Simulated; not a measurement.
## Worked example: self-consistent single point of InAgSe2 (I-42d, 8 atoms in the cell) in the unnamed code

Computed with PBE (plane waves, PAW; the unnamed code).

This input was run:

Unnamed-code input:
```yaml
crystal:
  lattice:
    - [-3.03595400, 3.03595400, 5.90059400]
    - [3.03595400, -3.03595400, 5.90059400]
    - [3.03595400, 3.03595400, -5.90059400]
  atoms:
    - { symbol: In, position: [0.25000000, 0.75000000, 0.50000000] }
    - { symbol: In, position: [0.50000000, 0.50000000, 0.00000000] }
    - { symbol: Ag, position: [0.00000000, 0.00000000, 0.00000000] }
    - { symbol: Ag, position: [0.75000000, 0.25000000, 0.50000000] }
    - { symbol: Se, position: [0.61885000, 0.62500000, 0.49385000] }
    - { symbol: Se, position: [0.37500000, 0.86885000, 0.99385000] }
    - { symbol: Se, position: [0.13115000, 0.12500000, 0.50615000] }
    - { symbol: Se, position: [0.87500000, 0.38115000, 0.00615000] }
basis:
  ecutwfc: 420.0
kpoints:
  mp_grid: { grid: [5, 5, 5] }
hamiltonian:
  xc: pbe
  pseudopotentials: { kind: paw }
scf:
  occupations: { method: cold, width: 0.05 }
output:
  forces: true
  eigenvalues: true
  stress: true
```

Log, with long lists cut:

```
WARN dft: RAYON_NUM_THREADS=1 ignored (pool sized by the plan → 1); use --threads N
Pseudopotentials: kind: paw
Pseudopotential: In, paw, valence charge 13
Pseudopotential: Ag, paw, valence charge 19
Pseudopotential: Se, paw, valence charge 16
Crystal: 8 atoms, lattice volume = 217.543 Å³
Basis set: ecut = 420 eV, 4243 PW (Γ), exchange–correlation on 100×100×100 points (8 copies of the dense FFT grid, shifted against one another)
Bands: 77, of which v1, the nominal top of the filled ones, is band 64 counted from 1 (63 counted from 0)
Symmetry: 8 space group operations
Space group: I-42d (ITA 122), of the structure as read, at distance tolerance 6.0e-5 Å
k-points: 18 of 125 (time reversal used)
Initial density: superposition of atomic densities (neutral atoms: chi_scale 0, normalization atom), corrected by the library's trained network
Initial wavefunctions: pseudopotential atomic-orbital guess
Eigensolver: davidson
Functional: x = pbe(κ = 0.804, μ = 0.2195149727645171), c = pbe(β = 0.06672455060314922)
SCF iter   1: F=—  HF=-48256.348707 eV  |F-HF|=—  |Δ(HF+E_count)|=         —  Δρ=6.98e-4  dr2=1.53e-3  ethr=1.77e-3  ⟨swp⟩=6.0  Hψ=4790  notcnv=0  defer=8
all-band conjugate gradients solve this SCF's bands
preconditioner: auto → none
SCF iter   2: F=—  HF=-48256.351505 eV  |F-HF|=—  |Δ(HF+E_count)|=   2.80e-3  S|Δr|=    0.00e0  Δρ=4.29e-4  dr2=4.67e-4  ethr=1.19e-6  ⟨swp⟩=3.0  Hψ=2846  notcnv=0  defer=41
preconditioner: auto → Resta (q_TF=auto, 2.497 Å⁻¹)
SCF iter   3: F=—  HF=-48256.351679 eV  |F-HF|=—  |Δ(HF+E_count)|=   1.75e-4  S|Δr|=    0.00e0  Δρ=1.96e-4  dr2=8.93e-5  ethr=3.65e-7  ⟨swp⟩=2.0  Hψ=2043  notcnv=0  defer=41
SCF iter   4: F=—  HF=-48256.351651 eV  |F-HF|=—  |Δ(HF+E_count)|=   2.81e-5  S|Δr|=    0.00e0  Δρ=6.57e-5  dr2=9.52e-6  ethr=6.98e-8  ⟨swp⟩=2.0  Hψ=2369  notcnv=0  defer=41
SCF iter   5: F=—  HF=-48256.351659 eV  |F-HF|=—  |Δ(HF+E_count)|=   8.36e-6  S|Δr|=    0.00e0  Δρ=3.55e-5  dr2=2.98e-6  ethr=7.44e-9  ⟨swp⟩=2.0  Hψ=1649  notcnv=0  defer=41
SCF iter   6: F=-48256.351664 eV  HF=-48256.351664 eV  |F-HF|=1.15e-7  |Δ(HF+E_count)|=   4.49e-6  S|Δr|=    0.00e0  Δρ=6.00e-6  dr2=9.58e-8  ethr=7.81e-11  ⟨swp⟩=8.0  Hψ=7243  notcnv=0
SCF 1 converged in 6 iterations: F = -48256.351664 eV  dr2 = 9.58e-8
SCF converged after 6 iterations
Stability not checked (fill_not_monotonic)
Free energy (F): -48256.351664 eV
Harris-Foulkes:  -48256.351664 eV  (|F-HF|=1.15e-7)
Internal energy: -48256.351480 eV  (E = F + TS)
E sigma→0 (E₀):  -48256.351603 eV
Entropy (-TS):   -0.000184 eV (-0.023 meV/atom)
Fermi energy:    7.876325 eV
Step filling:    the computed levels leave a gap of 0.0373 eV = 0.7 smearing widths
--- Per-component energies (eV) ---
  E_band       = -2433.341016
  E_kinetic    = 2018.688551
  E_local      = -19614.342330  (includes V_loc(G=0)·N_el)
  E_nonlocal   = -1483.314962
  E_hartree    = 9133.807545
  E_xc         = -1215.826988
  E_vxc        = -1059.393499  (∫ρ·V_xc dr)
  E_paw        = -23765.031873  (= ΣΔE_a)
  E_vpaw       = -562.614303  (= ΣTr[D̂ρ^β])
  E_aug_tail   = -0.001677  (compensation charges beyond the density's cutoff)
  E_ewald      = -13330.329748
  E_smearing   = -0.000184  (= −TS)
  E_closure    = -0.000000  (closes the sum)
  Σ components = -48256.351664   (vs F -48256.351664, Δ=0.00e0)
--- Forces (eV/Å), atoms counted from 1 ---
  atom   1  In    -0.00000000    -0.00000000    -0.00000000
  atom   2  In    -0.00000000     0.00000000    -0.00000000
  atom   3  Ag    -0.00000000     0.00000000     0.00000000
  atom   4  Ag    -0.00000000    -0.00000000     0.00000000
  atom   5  Se     0.00000000     0.25211103    -0.00000000
  atom   6  Se     0.25211103     0.00000000    -0.00000000
  atom   7  Se     0.00000000    -0.25211103    -0.00000000
  atom   8  Se    -0.25211103    -0.00000000    -0.00000000
  max |Σ_I F_I| component: 5.55e-17 eV/Å
--- Stress (GPa, compression-positive) ---
        3.513775      -0.000000       0.000000
        0.000000       3.513775       0.000000
        0.000000       0.000000       3.405776
  P = ⅓ Tr σ = 3.4778 GPa (34.778 kbar)
  The stress holds the Pulay correction. Without it, at fixed plane waves, as pw.x and ABINIT print it: P = 3.4443 GPa
--- Band table (eV; the first three rows and the last of 18) ---
  k-point 0: bands = ["-82.8772", "-82.8772", "-46.3966", "-46.3962", "-46.3801", "-46.3801", "-46.3800", "-46.3800", "-39.5679", "-39.5679", "-39.5679", "-39.5679", "-39.5666", "-39.5665", "-39.5664", "-39.5664", "-39.5127", "-39.5127", "-39.5126", [...]
  k-point 1: bands = ["-82.8772", "-82.8772", "-46.3966", "-46.3962", "-46.3801", "-46.3801", "-46.3800", "-46.3800", "-39.5679", "-39.5679", "-39.5679", "-39.5679", "-39.5666", "-39.5665", "-39.5665", "-39.5665", "-39.5127", "-39.5127", "-39.5127", [...]
  k-point 2: bands = ["-82.8772", "-82.8772", "-46.3965", "-46.3963", "-46.3801", "-46.3801", "-46.3800", "-46.3800", "-39.5679", "-39.5679", "-39.5679", "-39.5679", "-39.5665", "-39.5665", "-39.5665", "-39.5665", "-39.5127", "-39.5127", "-39.5127", [...]
  k-point 17: bands = ["-82.8772", "-82.8772", "-46.3964", "-46.3964", "-46.3802", "-46.3802", "-46.3799", "-46.3799", "-39.5679", "-39.5679", "-39.5679", "-39.5679", "-39.5665", "-39.5665", "-39.5665", "-39.5664", "-39.5127", "-39.5127", [...]
```

The run converged in 6 iterations.

The starting cell comes from a database of computed structures (which also holds hypothetical and non-ambient phases and stackings), without a prior relaxation at this level. Its lattice was rescaled by a random factor within 2.5 % of one. With a pressure of about 3 GPa the cell is away from its equilibrium volume at this level. The unnamed code's pressure includes its estimate of the finite-basis (Pulay) stress. The run gives no clean gap (levels at the Fermi energy touch, overlap or are partly filled at this smearing), which alone does not show that the compound is a metal.
